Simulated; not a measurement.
Functionals compared on the (0001) surface of WC-type WN in its 1x1 cell (cut with top plane N, bottom plane W), outermost plane spacing 1.45 Å in the ideal cut, in the program (plane waves, PAW). The structure was relaxed with PBE; the other rows are single points on it, each with its references at the same level. Cutoff 420 eV. The surface energy is the mean of two unlike faces.

Model: 8-atom slab, N4W4, 10.2 Å thick at the start (thin: gaps and levels are the slab's own), 15x15x1 mesh, Fermi-Dirac 0.1 eV, dipole correction, all atoms relaxed; start symmetry kept, larger cells not searched; no spin, no spin-orbit, no U. These notes are the PBE run's.

| functional | surface energy (J/m²) | work function of the top face (eV) | rough cost of the single point |
|---|---|---|---|
| PBE | 1.35 | 6.89 | – |
| LDA | 2.01 | 7.21 | around 22 core-seconds (rough) |
| PBEsol | 1.75 | 6.95 | around 23 core-seconds (rough) |
| RPBE | (withheld) | (withheld) | roughly 22 core-seconds |

Question: What belongs in the gaps?

Answer: 
- RPBE, surface energy (J/m²): 1.07
- RPBE, work function of the top face (eV): 6.76

The program is a quantum-chemistry and plane-wave code.
